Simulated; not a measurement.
Base system: a 24-atom supercell of P in the black-P type structure (space group Cmce, No. 64; a = 3.350 Å, b = 9.898 Å, c = 3.827 Å; layered, stacked along the Cartesian y axis) at its relaxed geometry. At this level the cell shrinks strongly along c (from 4.38 Å at the start of the relaxation) and is a metal, whereas real black phosphorus at ambient pressure is a semiconductor; the results hold for this compressed, metallic host.

Method: PBEsol-D3(BJ), PAW, 420 eV (no spin-orbit coupling).

Before the change:

The pressure is 0.0 GPa.

One thing is altered: a neutral P interstitial (started 2.02 Å from the nearest host atom), atoms relaxed at fixed cell, starting from a slightly rattled geometry.

Task: Estimate the effect on the final site of the added atom and pressure.

Result: The final site of the added atom comes out as 4 P at 2.13–2.32 Å (tetrahedral); the pressure goes from zero to 1.3 GPa.

The cell is small, so the values are those of an ordered compound at a high defect concentration; dilute-limit values will differ. The defect cell is not spin-polarised.
